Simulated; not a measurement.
**A computed series for Ba: response to strain**

The parent structure is Ba in the bcc (W type) structure (space group Im-3m, No. 229; a = 4.882 Å; relaxed with 0.1 eV smearing). Axes: x, y, z lie along the cube axes.

Strains are applied to the cell and any free atomic positions relax; under biaxial strain the out-of-plane vector relaxes too.

All numbers come from PBEsol/PAW, no spin-orbit coupling.

Candidates:
(a) biaxial strain −1.50 %, plane normal [001], relaxed out of plane
(b) biaxial strain −2.00 %, plane normal [001], relaxed out of plane
(c) biaxial strain +1.00 %, plane normal [001], relaxed out of plane
(d) biaxial strain −3.00 %, plane normal [001], relaxed out of plane

Question: Order them by out-of-plane strain, lowest first.

Answer: (c) biaxial strain +1.00 %, plane normal [001], relaxed out of plane (-1.08 %), (a) biaxial strain −1.50 %, plane normal [001], relaxed out of plane (+1.94 %), (b) biaxial strain −2.00 %, plane normal [001], relaxed out of plane (+2.71 %), (d) biaxial strain −3.00 %, plane normal [001], relaxed out of plane (+4.30 %)

Stability against distortions was not tested.
